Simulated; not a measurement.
PtSe2 on PtSe2 on PtSe2 on PtSe2 (PtSe2 octahedral (1T); facing Se atop Se, which symmetry holds and which is mostly a maximum against sliding), space group P-6m2.

The geometry comes from a PBE+D3(BJ) relaxation.

```yaml
crystal:
  lattice:
    - [3.70673, 0.00000, 0.00000]
    - [-1.85337, 3.21013, 0.00000]
    - [0.00000, 0.00000, 37.78000]
  atoms:
    - { symbol: Se, position: [0.66667, 0.33333, 0.21772] }
    - { symbol: Pt, position: [0.00000, 0.00000, 0.25281] }
    - { symbol: Se, position: [0.33333, 0.66667, 0.28779] }
    - { symbol: Se, position: [0.33333, 0.66667, 0.38272] }
    - { symbol: Pt, position: [0.00000, 0.00000, 0.41773] }
    - { symbol: Se, position: [0.66667, 0.33333, 0.45272] }
    - { symbol: Se, position: [0.66667, 0.33333, 0.54728] }
    - { symbol: Pt, position: [0.00000, 0.00000, 0.58227] }
    - { symbol: Se, position: [0.33333, 0.66667, 0.61728] }
    - { symbol: Se, position: [0.33333, 0.66667, 0.71220] }
    - { symbol: Pt, position: [0.00000, 0.00000, 0.74719] }
    - { symbol: Se, position: [0.66667, 0.33333, 0.78228] }
```

Method: PBE+D3(BJ) with spin-orbit coupling (plane waves to 420 eV, PAW). PBE gaps are too small against experiment. Its k-point mesh 9×9×1, Fermi–Dirac width 0.01 eV. A dipole correction is on.

### Question
List the levels next to the gap at Γ of this cell's own (folded) zone, from the top of the valence band (the table ends after a fixed count of bands, which can cut a degenerate set).

### Answer
```json
[
 {"band": "v8", "E − E_v (eV)": "-0.355"},
 {"band": "v7", "E − E_v (eV)": "-0.355"},
 {"band": "v6", "E − E_v (eV)": "-0.311"},
 {"band": "v5", "E − E_v (eV)": "-0.311"},
 {"band": "v4", "E − E_v (eV)": "-0.286"},
 {"band": "v3", "E − E_v (eV)": "-0.286"},
 {"band": "v2", "E − E_v (eV)": "-0.283"},
 {"band": "v1", "E − E_v (eV)": "-0.283"},
 {"band": "c1", "E − E_v (eV)": "2.321"},
 {"band": "c2", "E − E_v (eV)": "2.321"},
 {"band": "c3", "E − E_v (eV)": "2.365"},
 {"band": "c4", "E − E_v (eV)": "2.365"},
 {"band": "c5", "E − E_v (eV)": "2.382"},
 {"band": "c6", "E − E_v (eV)": "2.382"},
 {"band": "c7", "E − E_v (eV)": "2.425"},
 {"band": "c8", "E − E_v (eV)": "2.425"}
]
```
